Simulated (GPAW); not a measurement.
Band structure of ZrSiS (P4/nmm, 6 atoms in the cell).

```
ZrSiS
1.0
    3.55425     0.00000     0.00000
    0.00000     3.55425     0.00000
    0.00000     0.00000     8.11759
Zr Si S
2 2 2
Direct
  0.00000   0.50000   0.73083
  0.50000   0.00000   0.26917
  0.00000   0.00000   0.00000
  0.50000   0.50000   0.00000
  0.50000   0.00000   0.62254
  0.00000   0.50000   0.37746
```

Method: PBEsol, GPAW PAW datasets PBEsol (made by gpaw-setup) (plane waves; GPAW).

Settings: mode = pw; ecut = 550 eV; xc = PBEsol; kpts = 6 6 3; mesh shift (steps) = 0 0 0; occupations.name = fermi-dirac; occupations.width = 0.1 eV; nbands = -14; convergence.density = 1e-05 e/electron; convergence.energy = 1e-05 eV/electron; symmetry.symmorphic = false; symmetry.tolerance = 0.0005; maxiter = 100; bandpath_npoints = 40.

The starting cell comes from a database of computed structures (which also holds hypothetical and non-ambient phases and stackings), without a prior relaxation at this level.

Levels in eV from the Fermi level, bands 19 to 26:
```csv
point,19,20,21,22,23,24,25,26
Γ,-2.21,-2.11,-2.11,-1.19,0.27,0.79,1.29,1.29
X,-1.85,-1.85,-0.58,-0.58,0.71,0.71,2.22,2.22
M,-3.80,-3.80,-2.15,-2.15,2.88,2.88,2.98,2.98
Z,-2.61,-2.46,-2.04,-2.04,1.21,1.21,1.37,1.45
R,-1.93,-1.93,-0.36,-0.36,0.77,0.77,1.85,1.85
A,-3.59,-3.59,-2.14,-2.14,1.19,1.19,3.01,3.01
```

Bands cross the Fermi level along this path, so the cell is metallic at this level.
